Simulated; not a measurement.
The parent structure is IrGe (space group Pnma, No. 62; a = 5.5501 Å, b = 3.5574 Å, c = 6.2501 Å). Axes: x, y, z lie along a, b, c of the conventional cell.

Method: Kohn–Sham DFT with the PBEsol functional, run with PAW and 420 eV plane waves, spin-orbit coupling left out.

Strains are applied to the cell and any free atomic positions relax; under stress the whole cell relaxes.

One change was made to it. Results:

The band gap remains zero; the energy goes up by 8.8 meV/atom.

**Question.** Name the change that was made.
(A) strain tensor (xx, yy, zz, yz, xz, xy) = (−0.40, +1.38, +0.91, −0.83, −1.62, +0.65) %
(B) uniaxial strain ε_yy = +0.70 %
(C) uniaxial stress, 0.5 GPa tension along x
(D) strain tensor (xx, yy, zz, yz, xz, xy) = (+0.09, −0.81, +1.09, +0.49, −0.26, +0.35) %

**Answer.** A, strain tensor (xx, yy, zz, yz, xz, xy) = (−0.40, +1.38, +0.91, −0.83, −1.62, +0.65) %. For comparison, the energy relative to the base in the other runs: uniaxial strain ε_yy = +0.70 % gives +0.4 meV/atom; uniaxial stress, 0.5 GPa tension along x gives +0.1 meV/atom; strain tensor (xx, yy, zz, yz, xz, xy) = (+0.09, −0.81, +1.09, +0.49, −0.26, +0.35) % gives +1.4 meV/atom.

Without a gap, meshes like the base's 9×13×8 leave anisotropic stresses uncertain by several tenths of a GPa, and small strain energies with them. Stability under load was not tested beyond the relaxation. The final runs are not spin-polarised.
